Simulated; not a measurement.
# CsCl: pressure series

Take CsCl in the CsCl type structure (space group Pm-3m, No. 221; a = 4.1403 Å) as the base.

Cell and atoms are relaxed at each pressure.

Calculations: r2SCAN (plane waves to 500 eV, PAW, scalar-relativistic without spin-orbit coupling).

Computed cases, in order: pressure −2 GPa; pressure −1 GPa; 0 GPa (base); pressure 0.3 GPa; pressure 0.7 GPa; pressure 1.5 GPa; pressure 3 GPa; pressure 5 GPa; pressure 7.5 GPa; pressure 10 GPa.

Question: Between which two neighbouring cases does the gap turn between direct and indirect?

Answer: Between pressure −2 GPa (5.25 eV, indirect, M → Γ) and pressure −1 GPa (5.70 eV, direct at Γ). The whole series: pressure −2 GPa: 5.25 eV, indirect, M → Γ; pressure −1 GPa: 5.70 eV, direct at Γ; 0 GPa (base): 5.91 eV, direct at Γ; pressure 0.3 GPa: 5.90 eV, direct at Γ; pressure 0.7 GPa: 5.88 eV, direct at Γ; pressure 1.5 GPa: 5.84 eV, direct at Γ; pressure 3 GPa: 5.77 eV, direct at Γ; pressure 5 GPa: 5.67 eV, direct at Γ; pressure 7.5 GPa: 5.55 eV, direct at Γ; pressure 10 GPa: 5.43 eV, direct at Γ.

Load acts through the strain it causes; cell and atoms are relaxed under it. Whether these cells are dynamically stable was not tested. Competing high-pressure phases were not computed.

The program is a code for electronic structure.
